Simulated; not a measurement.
Consider the following.

```
CELL_PARAMETERS angstrom
      4.08699     0.00000     0.00000
     -2.04349     3.53944     0.00000
      0.00000     0.00000     5.39540
ATOMIC_POSITIONS crystal
  Sn 0.33333 0.66667 0.98382
  Sn 0.66667 0.33333 0.48382
  O  0.33333 0.66667 0.39098
  O  0.66667 0.33333 0.89098
```

No spin polarisation.

Calculations: PBEsol/PAW, no spin-orbit coupling. Γ-centred 9×9×6 mesh, Fermi–Dirac width 0.05 eV.

Problem. Predict the band gap, smallest direct gap, gap character and width of the top valence band.

Solution. The band gap is 1.04 eV, the smallest direct gap is 1.27 eV and the gap character is indirect, H → L–M (29 % along). The width of the top valence band is 3.12 eV.

Whether these cells are dynamically stable was not tested. The cell was made from ZnO by this change: Zn → Sn; the result is a hypothetical phase, not in the database extracts checked. SnO changed shape or symmetry markedly on relaxing and may have left the parent's structure type.
